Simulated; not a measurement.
```
CELL_PARAMETERS angstrom
      3.21672     0.00000     0.00000
     -1.60836     2.78576     0.00000
      0.00000     0.00000    55.12333
ATOMIC_POSITIONS crystal
  Ga 0.00000 0.00000 0.99999
  N  0.00000 0.00000 0.03573
  Ga 0.66667 0.33333 0.04755
  N  0.66667 0.33333 0.08332
  Ga 0.33333 0.66667 0.09519
  N  0.33333 0.66667 0.13096
  Ga 0.00000 0.00000 0.14282
  N  0.00000 0.00000 0.17859
  Ga 0.66667 0.33333 0.19046
  N  0.66667 0.33333 0.22622
  Ga 0.33333 0.66667 0.23809
  N  0.33333 0.66667 0.27385
  Ga 0.00000 0.00000 0.28575
  N  0.00000 0.00000 0.32148
  Ga 0.33333 0.66667 0.33333
  N  0.33333 0.66667 0.36907
  Ga 0.00000 0.00000 0.38089
  N  0.00000 0.00000 0.41665
  Ga 0.66667 0.33333 0.42852
  N  0.66667 0.33333 0.46429
  Ga 0.33333 0.66667 0.47616
  N  0.33333 0.66667 0.51192
  Ga 0.00000 0.00000 0.52379
  N  0.00000 0.00000 0.55956
  Ga 0.66667 0.33333 0.57142
  N  0.66667 0.33333 0.60719
  Ga 0.33333 0.66667 0.61908
  N  0.33333 0.66667 0.65481
  Ga 0.66667 0.33333 0.66666
  N  0.66667 0.33333 0.70240
  Ga 0.33333 0.66667 0.71422
  N  0.33333 0.66667 0.74999
  Ga 0.00000 0.00000 0.76186
  N  0.00000 0.00000 0.79762
  Ga 0.66667 0.33333 0.80949
  N  0.66667 0.33333 0.84526
  Ga 0.33333 0.66667 0.85712
  N  0.33333 0.66667 0.89289
  Ga 0.00000 0.00000 0.90475
  N  0.00000 0.00000 0.94052
  Ga 0.66667 0.33333 0.95241
  N  0.66667 0.33333 0.98814
```

Method: PBE (plane waves to 420 eV, PAW). No spin–orbit coupling; PBE gaps are too small against experiment. Its k-point mesh 9×9×1, Fermi–Dirac width 0.01 eV.

Q: Which polytype is this, and how does it compare with the cubic form?

A: GaN 21R (hccccch), stacking ACBACBABACBACBCBACBAC, hexagonality 29 %, space group R3m (a stacking that need not occur in nature); -1.6 meV/atom against 3C, layer spacing over a = 0.8160 (ideal 0.8165).
